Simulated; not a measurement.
Results of PBE-D3(BJ) (PAW) for Hg (R-3m, No. 166).

Run with plane-wave cutoff 520 eV, 20×20×20 k mesh, Fermi–Dirac smearing 0.05 eV, scalar-relativistic PAW data made under PBE.

Properties against volume:

Shape and atoms are relaxed at each volume.

```json
[
 {"V (Å³/atom)": "24.144", "P (GPa)": "1.10", "c (Å)": "6.702", "a (Å)": "3.533"},
 {"V (Å³/atom)": "24.647", "P (GPa)": "0.49", "c (Å)": "6.663", "a (Å)": "3.580"},
 {"V (Å³/atom)": "25.150", "P (GPa)": "0.01", "c (Å)": "6.628", "a (Å)": "3.626"},
 {"V (Å³/atom)": "25.653", "P (GPa)": "-0.35", "c (Å)": "6.578", "a (Å)": "3.676"},
 {"V (Å³/atom)": "26.156", "P (GPa)": "-0.65", "c (Å)": "6.510", "a (Å)": "3.731"}
]
```

Note: the relaxation could not lower the start's symmetry, so the cell can be a saddle point above a distorted one.
